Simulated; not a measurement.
Base system: NiSi2 (space group Fm-3m, No. 225; a = 5.445 Å; non-magnetic). Axes: x, y, z lie along the cube axes.

All numbers come from PBE, no SOC.

For the base:

| Quantity | Value |
|---|---|
| Pressure | 0.0 GPa |

The change: tensile biaxial strain of 1.66 % in the plane normal to [110], as in epitaxy on a mismatched substrate; the out-of-plane cell vector and the atoms relax.

### Question
Predict the new energy relative to the base.

### Answer
The energy goes up by 5.5 meV/atom.

### Question
How does this affect the pressure?

### Answer
The pressure (mean of the normal stresses, compression positive) goes from zero to -2.5 GPa.

A biaxial case was relaxed in a doubled cell and then solved in the primitive one. Without a gap, meshes like the base's 15×15×15 leave anisotropic stresses uncertain by several tenths of a GPa, and small strain energies with them. Stability against distortions was not tested. Starting moments died away, wholly or in part, for the base; another magnetic solution may exist. The final runs are not spin-polarised.
